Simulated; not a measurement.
```
CELL_PARAMETERS angstrom
      2.74190     0.00000     0.00000
     -1.37095     2.37455     0.00000
      0.00000     0.00000    13.41120
ATOMIC_POSITIONS crystal
  Ir 0.00000 0.00000 0.00000
  Ir 0.66667 0.33333 0.16689
  Ir 0.33333 0.66667 0.33242
  Ir 0.66667 0.33333 0.50000
  Ir 0.33333 0.66667 0.66758
  Ir 0.66667 0.33333 0.83311
```

The numbers are results of PBE (plane waves to 420 eV, PAW), not measurements. Scalar-relativistic, without spin–orbit coupling. Its k-point mesh 27×27×8, Fermi–Dirac width 0.1 eV.

Task: Which polytype is this, and how does it compare with the cubic form?

Result: Ir 6H (hchhhc), stacking ACBCBC, hexagonality 67 %, space group P-6m2 (a stacking that need not occur in nature); +49 meV/atom against 3C, layer spacing over a = 0.8152 (ideal 0.8165).
